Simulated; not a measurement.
Consider a periodic stack without vacuum, tetragonal HfO2 (1 0 1) on germanium (1 1 1) (film strained to the substrate, started from cuts of the bulks and a machine-learned relaxation; slabs Ge24 and Hf16O28, the film being short of oxygen against HfO2): substrate slab Ge24, film Hf16O28, surface cells [[-1, 2], [-2, 1]] and [[2, 0], [1, 1]], film strained by -4.2 and -2.1 %, outermost planes Ge/Ge and O/O as cut, which need not be the usual terminations and can put a slab off its formula. Its start:

```xyz
68
Lattice="7.0527 -0.0012 0.1822 3.5258 6.1084 0.1853 2.3969 -1.6628 26.2631" Properties=species:S:1:pos:R:3 pbc="T T T"
Ge     6.8277     4.6630     2.4172
Ge     3.2253     2.5767     2.2224
Ge     6.6967     0.6164     2.3285
Ge     1.9936     0.4937     1.3536
Ge     9.1910     4.6510     1.4501
Ge     5.6713     2.7571     1.3528
Ge     7.9058     2.5831     5.6878
Ge     4.3527     0.5425     5.5674
Ge     4.3692     4.6676     5.6143
Ge     6.7643     4.6159     4.8915
Ge     3.2433     2.6312     4.7419
Ge     6.7013     0.5835     4.8056
Ge     1.9093     0.5277     8.8591
Ge     8.9503     4.5669     9.0945
Ge     5.3658     2.5370     8.9016
Ge     7.7878     2.5387     8.1945
Ge     4.2566     0.5075     8.0454
Ge     4.2771     4.6227     8.1194
Ge     6.2038     4.3435    12.3867
Ge     2.6315     2.4063    12.6485
Ge     6.2933     0.4456    11.8408
Ge     1.7152     0.3963    11.3559
Ge     8.6070     4.3894    11.6386
Ge     4.9550     2.4401    11.4067
Hf     5.9762     0.5803    15.3348
Hf     9.4531     0.5206    15.3509
Hf     7.6825     3.8441    14.8734
Hf    11.2806     3.8036    15.0061
O      4.2264    -0.1212    14.5998
O      7.7069    -0.1952    14.6262
O      9.4774     4.4103    15.7448
O      5.9500     4.4408    15.7108
Hf     5.8420    -1.2506    18.5420
Hf     2.3741    -1.1010    18.5619
Hf     7.6554     1.9510    18.1360
Hf     4.2131     2.0528    18.1170
O      7.6192     4.1795    17.9497
O     11.2445     4.2313    18.1356
O      4.2856     2.0734    16.0176
O      7.5994     2.0507    15.9973
O      9.4180     2.6953    18.8062
O      5.9280     2.6860    19.0136
O      6.0196     0.5268    17.3760
O      9.3436     0.5004    17.3409
Hf     9.4767     3.2546    22.1402
Hf     5.8199     3.0450    21.8421
Hf     7.8107     0.3050    21.6851
Hf     4.1651     0.1158    21.2924
O      7.7687     2.4559    21.4209
O      4.0672     2.4441    20.9911
O      4.0794     0.2764    19.2183
O      7.8506     0.3579    19.5745
O      9.6330     0.9396    22.5457
O      5.8890     0.9223    21.8901
O      5.7587    -1.3440    20.5282
O      2.4969    -1.2145    20.6367
Hf     9.3457     1.1460    24.9208
Hf     6.1256     1.3159    25.2534
Hf    11.3396     4.1346    24.9647
Hf     7.9529     4.6578    24.9498
O      7.6009     1.0130    23.9376
O      4.2759     0.6646    24.7458
O      7.8800     4.6829    22.8951
O     11.1482     4.5521    22.8422
O      9.4588    -0.8892    24.9909
O      6.2846    -0.7586    25.3062
O      9.5305     3.1097    24.2840
O      5.6384     2.8089    23.8569
```

The start was prepared with a machine-learned potential, and the result is one local minimum, with the in-plane cell held and forces under 0.04 eV/Å; the film can end far from its bulk form.

All values below come from PBE (plane waves to 420 eV, PAW). No spin–orbit coupling; the runs are not spin-polarised; PBE gaps are too small against experiment. Its k-point mesh 4×4×1, Fermi–Dirac width 0.05 eV.

Question: Predict the relaxed interface.

Answer: The period normal to the interface comes out as 26.10 Å. The heights between the nearest atoms of the two slabs at the two interfaces comes out as 2.01 and 2.01 Å and the Ge–Hf contacts across the interfaces within 1.22 times the sum of covalent radii is 16, mean 3.07 Å.
